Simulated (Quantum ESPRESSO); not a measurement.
Several settings converged on HgTe (R3m, 2 atoms in the cell)

```yaml
crystal:
  lattice:
    - [0.00000, 3.21385, 3.21385]
    - [3.21385, 0.00000, 3.21385]
    - [3.21385, 3.21385, 0.00000]
  atoms:
    - { symbol: Hg, position: [0.00449, 0.00449, 0.00449] }
    - { symbol: Te, position: [0.25000, 0.25000, 0.25000] }
```

Base method: PBEsol, GBRV 1.5 ultrasoft (PBESOL) pseudopotentials (plane waves; Quantum ESPRESSO).

Base settings: ecutwfc = 40 Ry; ecutrho = 200 Ry; occupations = smearing; smearing = fd; degauss = 0.000734986 Ry; potentials = {Hg: hg_pbesol_v1.uspp.F.UPF, Te: te_pbesol_v1.uspp.F.UPF}; K_POINTS = automatic 6 6 6 0 0 0; conv_thr = 1e-10 Ry; mixing_beta = 0.7.

The count of work is k-points × plane waves × bands × iterations; it is no time. Core times come from one kind of shared machine, to one figure; runs under 30 s give none.

**Shifted k-point meshes**

Only quantities that move along the ladder and can be compared are tabulated.

```csv
K_POINTS,free energy less the last step's (meV/atom),pressure (GPa),largest difference of a force vector from the last step's (eV/Å),count of work / last,core time / last (rough)
automatic 2 2 2 1 1 1,54.35,2.66,0.009,0.0015,–
automatic 4 4 4 1 1 1,1.75,2.26,0.001,0.0090,–
automatic 6 6 6 1 1 1,0.20,2.25,0.000,0.027,0.02
automatic 8 8 8 1 1 1,0.04,2.25,0.000,0.061,0.05
automatic 10 10 10 1 1 1,0.01,2.24,0.000,0.12,0.08
automatic 21 21 21 1 1 1,0.00,2.24,0.000,1.0,1
```

Coarsest K_POINTS that holds the free energy within 1 meV/atom of the last step, with all finer ones: automatic 6 6 6 1 1 1, at 0.027 of the last step's count of work and about 0.02 of the last step's time; the step before is off by 1.7 meV/atom.

Coarsest K_POINTS that holds the forces within 0.005 eV/Å of the last step, with all finer ones: automatic 4 4 4 1 1 1, at 0.0090 of the last step's count of work; the step before is off by 0.009 eV/Å.

Coarsest K_POINTS that holds the pressure within 0.2 GPa of the last step, with all finer ones: automatic 4 4 4 1 1 1, at 0.0090 of the last step's count of work; the step before is off by 0.42 GPa.

**The width of Fermi-Dirac smearing**

In this ladder: K_POINTS = automatic 10 10 10 0 0 0.

Narrow widths need finer meshes than wide ones, so the last steps can hold mesh noise.

Only quantities that move along the ladder and can be compared are tabulated; pressure and forces are left out, as mesh noise rules them at narrow widths.

```csv
degauss,free energy less the last step's (meV/atom),energy extrapolated to zero width less the last step's (meV/atom)
0.073499 Ry,-525.82,172.38
0.036749 Ry,-69.15,41.60
0.02205 Ry,-12.22,8.95
0.0073499 Ry,0.00,0.00
```

Widest degauss that holds the free energy within 5 meV/atom: not settled: the last two steps still differ by 12 meV/atom, over half the tolerance, so the ladder does not show it.

Widest degauss that holds the energy extrapolated to zero width within 2 meV/atom: not settled: the last two steps still differ by 8.9 meV/atom, over half the tolerance, so the ladder does not show it.

**The SCF threshold**

The mesh stays at the base's, so the ladder's end is converged at best in this setting alone.

Only quantities that move along the ladder and can be compared are tabulated.

| conv_thr | free energy less the last step's (meV/atom) | largest difference of a force vector from the last step's (eV/Å) | count of work / last |
|---|---|---|---|
| 0.0073 Ry | 1.13 | 0.011 | 0.25 |
| 7.3e-05 Ry | 0.17 | 0.004 | 0.33 |
| 7.3e-07 Ry | 0.00 | 0.000 | 0.50 |
| 7.3e-09 Ry | 0.00 | 0.000 | 0.67 |
| 1e-10 Ry | 0.00 | 0.000 | 0.75 |
| 7.3e-14 Ry | 0.00 | 0.000 | 1.0 |

Coarsest conv_thr that holds the free energy within 1 meV/atom of the last step, with all finer ones: 7.3e-05 Ry, at 0.33 of the last step's count of work; the step before is off by 1.1 meV/atom.

Coarsest conv_thr that holds the forces within 0.005 eV/Å of the last step, with all finer ones: 7.3e-05 Ry, at 0.33 of the last step's count of work; the step before is off by 0.011 eV/Å.

On the base run: the starting cell has typed, rounded lattice constants, without a prior relaxation at this level. Its lattice was rescaled by up to half a per cent. One atom was moved a little off its site on purpose. The run gives no clean gap (levels at the Fermi energy touch, overlap or are partly filled at this smearing), which alone does not show that the compound is a metal.

Left out of this page: 1 run of the series outside the window shown, repeating another row's setting, or not comparable.
